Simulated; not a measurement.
```yaml
crystal:
  lattice:
    - [3.21779, 0.00000, 0.00000]
    - [-1.60889, 2.78669, 0.00000]
    - [0.00000, 0.00000, 20.98255]
  atoms:
    - { symbol: Ga, position: [0.00000, 0.00000, 0.99984] }
    - { symbol: N, position: [0.00000, 0.00000, 0.09391] }
    - { symbol: Ga, position: [0.66667, 0.33333, 0.12474] }
    - { symbol: N, position: [0.66667, 0.33333, 0.21887] }
    - { symbol: Ga, position: [0.33333, 0.66667, 0.24991] }
    - { symbol: N, position: [0.33333, 0.66667, 0.34395] }
    - { symbol: Ga, position: [0.66667, 0.33333, 0.37487] }
    - { symbol: N, position: [0.66667, 0.33333, 0.46891] }
    - { symbol: Ga, position: [0.33333, 0.66667, 0.49984] }
    - { symbol: N, position: [0.33333, 0.66667, 0.59391] }
    - { symbol: Ga, position: [0.66667, 0.33333, 0.62474] }
    - { symbol: N, position: [0.66667, 0.33333, 0.71887] }
    - { symbol: Ga, position: [0.00000, 0.00000, 0.74991] }
    - { symbol: N, position: [0.00000, 0.00000, 0.84395] }
    - { symbol: Ga, position: [0.66667, 0.33333, 0.87487] }
    - { symbol: N, position: [0.66667, 0.33333, 0.96891] }
```

Calculation: PBE (plane waves to 420 eV, PAW). No spin–orbit coupling; PBE gaps are too small against experiment. Its k-point mesh 9×9×2, Fermi–Dirac width 0.01 eV.

**Question.** Which polytype is this, and how does it compare with the cubic form?

**Answer.** GaN 8H (hchhhchh), stacking ACBCBCAC, hexagonality 75 %, space group P6_3mc (a stacking that need not occur in nature); -4.1 meV/atom against 3C, layer spacing over a = 0.8151 (ideal 0.8165).
